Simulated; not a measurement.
Take KTaO₃ in the cubic perovskite structure (space group Pm-3m, No. 221; a = 3.989 Å) as the base.

The other end (x = 1) is KLuO3 in the cubic perovskite structure (space group Pm-3m, No. 221; ferromagnetic; a model cell, its experimental status unchecked): 15.90 Å³/atom, gap zero; this end may not be an ambient phase.

Computed with r2SCAN, without spin-orbit coupling, earlier PAW set.

Base values:

Volume per atom: 12.70 Å³
Magnetic state: not spin-polarised

Now apply this change: Lu replaces 50.0 % of the Ta, ordered in a cell of 10 atoms (a hypothetical compound, with Ta and Lu in alternating layers), with cell and positions relaxed within the symmetry P4/mmm, which rules out octahedral tilts.

Tabulated Pauling electronegativity and covalent radius: Ta 1.50, 1.70 Å; Lu 1.27, 1.87 Å.

Starting cell:

```
K2LuTaO6
1.0
   -4.15058     0.00000     0.00000
    0.00000    -4.15058     0.00000
    0.00000     0.00000     8.30117
K Ta Lu O
2 1 1 6
Direct
  0.00000   0.00000   0.00000
  0.00000   0.00000   0.50000
  0.50000   0.50000   0.25000
  0.50000   0.50000   0.75000
  0.00000   0.50000   0.25000
  0.00000   0.50000   0.75000
  0.50000   0.50000   0.00000
  0.50000   0.50000   0.50000
  0.50000   0.00000   0.25000
  0.50000   0.00000   0.75000
```

Task: How does this affect the volume per atom?

Result: The volume per atom goes up by 1.48 Å³, from 12.70 Å³ to 14.18 Å³.

Task: What happens to the mixing energy?

Result: The mixing energy amounts to +0.02 eV/atom (to 0.01 eV only: unlike meshes or grids) (against an end that may be hypothetical).

Task: What does the calculation give for the magnetic state after the change?

Result: The magnetic state becomes ferromagnetic (base: not spin-polarised). Lu³⁺ in place of Ta⁵⁺, with nothing to balance the charge, leaves holes on oxygen, which carry most of the moment.

Other magnetic orders, which the real material may have, were not ruled out. Each cell is one ordered arrangement of few atoms, which overstates ordering effects compared with a random alloy. With Ta present, leaving out spin-orbit coupling can change the band edges. Whether these cells are dynamically stable was not tested. No Hubbard U is applied, and correlation can decide whether such a compound is a metal.
